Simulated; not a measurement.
This concerns the energy of configuration A over configuration B. The value is E(A) − E(B).

Cell A: a stack of composition IrSi15H8O34 on the in-plane vectors of Ir (fcc, Fm-3m) (111), but not a cut of that crystal, 58 atoms, rectangular cell of 8.21 × 9.48 Å (77.9 Å²), symmetry P1 within 0.02 Å, 10.7 Å thick under 17 Å of vacuum, so it may be strained; planes from bottom to top: Si2H4O6 | Si5O8 | O | O2 | O | Si8HO13 | Ir | H3O3, its two faces unlike (dipole correction applied); a model cell; spin state with PBE: run without spin, k-point mesh 5×4×1.
```yaml
crystal:
  lattice:
    - [8.21254, 0.00000, 0.00000]
    - [0.00000, 9.48302, 0.00000]
    - [0.00000, 0.00000, 28.14993]
  atoms:
    - { symbol: O, position: [0.08710, 0.31973, 0.54441] }
    - { symbol: O, position: [0.82828, 0.90560, 0.55319] }
    - { symbol: O, position: [0.52129, 0.67496, 0.50091] }
    - { symbol: O, position: [0.07695, 0.11531, 0.42195] }
    - { symbol: O, position: [0.59042, 0.10010, 0.40980] }
    - { symbol: O, position: [0.59970, 0.00798, 0.49708] }
    - { symbol: O, position: [0.18539, 0.37041, 0.39145] }
    - { symbol: O, position: [0.11622, 0.58512, 0.44242] }
    - { symbol: O, position: [0.55593, 0.31447, 0.35448] }
    - { symbol: O, position: [0.39902, 0.25723, 0.55908] }
    - { symbol: O, position: [0.41994, 0.76646, 0.58560] }
    - { symbol: O, position: [0.44216, 0.55924, 0.41982] }
    - { symbol: O, position: [0.27805, 0.04465, 0.61006] }
    - { symbol: O, position: [0.01774, 0.84567, 0.44308] }
    - { symbol: O, position: [0.30692, 0.37263, 0.47727] }
    - { symbol: O, position: [0.12609, 0.83312, 0.58038] }
    - { symbol: O, position: [0.08692, 0.18375, 0.32902] }
    - { symbol: O, position: [0.95961, 0.67817, 0.51741] }
    - { symbol: O, position: [0.75734, 0.09609, 0.32849] }
    - { symbol: O, position: [0.80990, 0.18755, 0.53842] }
    - { symbol: O, position: [0.59334, 0.05553, 0.59097] }
    - { symbol: O, position: [0.19260, 0.90715, 0.36581] }
    - { symbol: O, position: [0.61211, 0.53804, 0.57656] }
    - { symbol: O, position: [0.57268, 0.82392, 0.42306] }
    - { symbol: O, position: [0.78056, 0.62969, 0.44141] }
    - { symbol: O, position: [0.85692, 0.28333, 0.38872] }
    - { symbol: O, position: [0.87528, 0.67728, 0.60796] }
    - { symbol: O, position: [0.32239, 0.96890, 0.45140] }
    - { symbol: O, position: [0.85562, 0.39331, 0.60428] }
    - { symbol: O, position: [0.30209, 0.52766, 0.55390] }
    - { symbol: Si, position: [0.27341, 0.86813, 0.61933] }
    - { symbol: Si, position: [0.26556, 0.47489, 0.43201] }
    - { symbol: Si, position: [0.96507, 0.68512, 0.45971] }
    - { symbol: Si, position: [0.46484, 0.62503, 0.55345] }
    - { symbol: Si, position: [0.95044, 0.77500, 0.56534] }
    - { symbol: Si, position: [0.43145, 0.15331, 0.60440] }
    - { symbol: Si, position: [0.52027, 0.97762, 0.44509] }
    - { symbol: Si, position: [0.15262, 0.95594, 0.42052] }
    - { symbol: Si, position: [0.76102, 0.53822, 0.61487] }
    - { symbol: Si, position: [0.93668, 0.26156, 0.57666] }
    - { symbol: Si, position: [0.58107, 0.66510, 0.44560] }
    - { symbol: Si, position: [0.27199, 0.36682, 0.53416] }
    - { symbol: Si, position: [0.05285, 0.24262, 0.38339] }
    - { symbol: Si, position: [0.71200, 0.03900, 0.54320] }
    - { symbol: Si, position: [0.69020, 0.19899, 0.37211] }
    - { symbol: H, position: [0.59420, 0.40844, 0.34724] }
    - { symbol: H, position: [0.98616, 0.14576, 0.31540] }
    - { symbol: H, position: [0.69183, 0.01449, 0.32064] }
    - { symbol: H, position: [0.18052, 0.98482, 0.34321] }
    - { symbol: O, position: [0.18121, 0.81598, 0.66855] }
    - { symbol: H, position: [0.25415, 0.82144, 0.69567] }
    - { symbol: O, position: [0.45613, 0.23672, 0.65420] }
    - { symbol: H, position: [0.52993, 0.31660, 0.65720] }
    - { symbol: O, position: [0.69025, 0.52254, 0.66924] }
    - { symbol: H, position: [0.63452, 0.60852, 0.67996] }
    - { symbol: O, position: [0.98308, 0.15058, 0.61803] }
    - { symbol: H, position: [0.09105, 0.10533, 0.61636] }
    - { symbol: Ir, position: [0.55535, 0.84888, 0.63799] }
```

Cell B: a stack of composition IrSi15H8O34 on the in-plane vectors of Ir (fcc, Fm-3m) (111), but not a cut of that crystal, 58 atoms, rectangular cell of 8.21 × 9.48 Å (77.9 Å²), symmetry P1 within 0.02 Å, 10.6 Å thick under 18 Å of vacuum, so it may be strained; planes from bottom to top: H3O2 | Si2HO4 | Si5O8 | O | O3 | IrSi8O13 | H2O3 | H2, its two faces unlike (dipole correction applied); a model cell; spin state with PBE: run without spin, k-point mesh 5×4×1.
```yaml
crystal:
  lattice:
    - [8.21254, 0.00000, 0.00000]
    - [0.00000, 9.48302, 0.00000]
    - [0.00000, 0.00000, 28.14993]
  atoms:
    - { symbol: O, position: [0.07445, 0.32288, 0.53301] }
    - { symbol: O, position: [0.77410, 0.86880, 0.56686] }
    - { symbol: O, position: [0.55093, 0.63273, 0.50663] }
    - { symbol: O, position: [0.08885, 0.10787, 0.41830] }
    - { symbol: O, position: [0.60571, 0.08851, 0.41715] }
    - { symbol: O, position: [0.57974, 0.00052, 0.50526] }
    - { symbol: O, position: [0.18732, 0.37202, 0.39457] }
    - { symbol: O, position: [0.12744, 0.57992, 0.45033] }
    - { symbol: O, position: [0.55320, 0.30410, 0.36379] }
    - { symbol: O, position: [0.37144, 0.24594, 0.56332] }
    - { symbol: O, position: [0.38570, 0.79064, 0.57009] }
    - { symbol: O, position: [0.44904, 0.55813, 0.42177] }
    - { symbol: O, position: [0.31667, 0.02469, 0.62057] }
    - { symbol: O, position: [0.03239, 0.82893, 0.42394] }
    - { symbol: O, position: [0.32874, 0.36998, 0.47900] }
    - { symbol: O, position: [0.07833, 0.89881, 0.58067] }
    - { symbol: O, position: [0.08436, 0.20173, 0.32792] }
    - { symbol: O, position: [0.94548, 0.73951, 0.50782] }
    - { symbol: O, position: [0.75836, 0.09353, 0.33326] }
    - { symbol: O, position: [0.84778, 0.13426, 0.53502] }
    - { symbol: O, position: [0.61370, 0.09257, 0.59495] }
    - { symbol: O, position: [0.23589, 0.92761, 0.35804] }
    - { symbol: O, position: [0.56989, 0.57591, 0.59960] }
    - { symbol: O, position: [0.58780, 0.81404, 0.43312] }
    - { symbol: O, position: [0.79250, 0.61421, 0.43874] }
    - { symbol: O, position: [0.86085, 0.27958, 0.39343] }
    - { symbol: O, position: [0.86622, 0.65637, 0.61569] }
    - { symbol: O, position: [0.32487, 0.95450, 0.44944] }
    - { symbol: O, position: [0.78434, 0.39240, 0.57027] }
    - { symbol: O, position: [0.29812, 0.52072, 0.55668] }
    - { symbol: Si, position: [0.25383, 0.86860, 0.60577] }
    - { symbol: Si, position: [0.27465, 0.47277, 0.43471] }
    - { symbol: Si, position: [0.97212, 0.68904, 0.45396] }
    - { symbol: Si, position: [0.45645, 0.63590, 0.55733] }
    - { symbol: Si, position: [0.94569, 0.77457, 0.56507] }
    - { symbol: Si, position: [0.43669, 0.15540, 0.60938] }
    - { symbol: Si, position: [0.52354, 0.96815, 0.45105] }
    - { symbol: Si, position: [0.16964, 0.95136, 0.41252] }
    - { symbol: Si, position: [0.75103, 0.51396, 0.61037] }
    - { symbol: Si, position: [0.92232, 0.26574, 0.56538] }
    - { symbol: Si, position: [0.59608, 0.65008, 0.44972] }
    - { symbol: Si, position: [0.26712, 0.35754, 0.53342] }
    - { symbol: Si, position: [0.05618, 0.24418, 0.38426] }
    - { symbol: Si, position: [0.70551, 0.02042, 0.54968] }
    - { symbol: Si, position: [0.69479, 0.19140, 0.37856] }
    - { symbol: H, position: [0.58729, 0.39807, 0.35490] }
    - { symbol: H, position: [0.98522, 0.15952, 0.31486] }
    - { symbol: H, position: [0.69071, 0.01417, 0.32438] }
    - { symbol: H, position: [0.21053, 0.00699, 0.33719] }
    - { symbol: O, position: [0.24806, 0.77206, 0.65496] }
    - { symbol: H, position: [0.17564, 0.80646, 0.67963] }
    - { symbol: O, position: [0.44723, 0.25178, 0.65705] }
    - { symbol: H, position: [0.54335, 0.31128, 0.66093] }
    - { symbol: O, position: [0.74577, 0.42795, 0.66199] }
    - { symbol: H, position: [0.75563, 0.48650, 0.69007] }
    - { symbol: O, position: [0.98689, 0.21845, 0.61808] }
    - { symbol: H, position: [0.93141, 0.26408, 0.64443] }
    - { symbol: Ir, position: [0.08958, 0.58137, 0.59417] }
```

All numbers come from an electronic-structure code, plane waves with PAW, its PAW set soft_1, cutoff 420 eV, 500 eV for r2SCAN. The structures are at rest with PBE, within the held lattices; other levels are single points on them. Neutral cells; Fermi-Dirac smearing of at most 0.10 eV in the solids, energies taken to zero width. The lattices are those relaxed with PBE or held as stated, so at other levels the solids can be strained, which adds to the spread. Larger cells are relaxed on a coarser mesh till forces fall under 0.03 eV/Å, which some starts already meet. A dispersion term (D3(BJ), or D4 for r2SCAN) was computed beside these levels and is taken off wherever the name lacks it. Space groups of crystals are read within 0.01 Å. Nuclei at rest; no vibrational terms. No structure search was made; lower ones may exist. Both cells have an odd number of electrons, so at least one is unpaired in truth; the runs without spin force equal spin-up and spin-down densities, and letting the cells polarise could shift the value notably. Spin-orbit coupling is left out. The d electrons get no Hubbard U. Values are for these cell sizes.

Problem. Predict the value from r2SCAN.

Solution. 0.66 eV for A less B, so B lies lower when both are held without spin.

Problem. List the value at the remaining levels and say how far they part.

Solution. 
| Functional | value (eV) | less r2SCAN |
|---|---|---|
| PBE | 0.66 | 0.00 |

The levels shown span only 0.00 eV, too little to tell them apart.
